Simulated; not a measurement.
## Effect of isotropic strain −0.50 % on SnTe

Base system: SnTe in the rock salt structure (space group Fm-3m, No. 225; a = 6.370 Å).

One thing is altered: the cell is scaled by 0.9950 in all directions; the atoms relax in the strained cell.

Level of theory: Kohn–Sham DFT with the r2SCAN functional, run with PAW and 500 eV plane waves, no SOC. Settings: 13×13×13 k-points, 0.05 eV Fermi–Dirac smearing.

| quantity | base | changed | shift |
|---|---|---|---|
| volume per atom | 32.30 Å³ | 31.82 Å³ | -0.48 Å³ |
| space group | Fm-3m (No. 225) | Fm-3m (No. 225) | – |
| shortest interatomic distance | 3.185 Å | 3.169 Å | -0.016 Å |
| energy relative to the base (free energy F) | 0 meV/atom | +1.0 meV/atom | +1.0 meV/atom |
| pressure | 0.0 kbar | 6.8 kbar | +6.8 kbar |
| band gap | 0.13 eV | 0.09 eV | -0.046 eV |
| gap character | direct at L | direct at L | – |
| mean gap deformation potential ΔEg/Δln V | – | +3.1 eV | – |
| valley order (the lowest conduction-band minima on the path, energy above the VBM, named in the base's zone) | L along ⟨111⟩ 0.13 eV; a point along ⟨110⟩, about 0.6 Å⁻¹ from Γ 0.63 eV; a point along ⟨100⟩, about 0.3 Å⁻¹ from Γ 1.00 eV | L along ⟨111⟩ 0.09 eV; a point along ⟨110⟩, about 0.6 Å⁻¹ from Γ 0.57 eV; a point along ⟨100⟩, about 0.3 Å⁻¹ from Γ 0.96 eV | – |

With Te present, leaving out spin-orbit coupling can change the band edges. No phonon test of stability was made. The zero or small gap of SnTe can change with the level of theory.
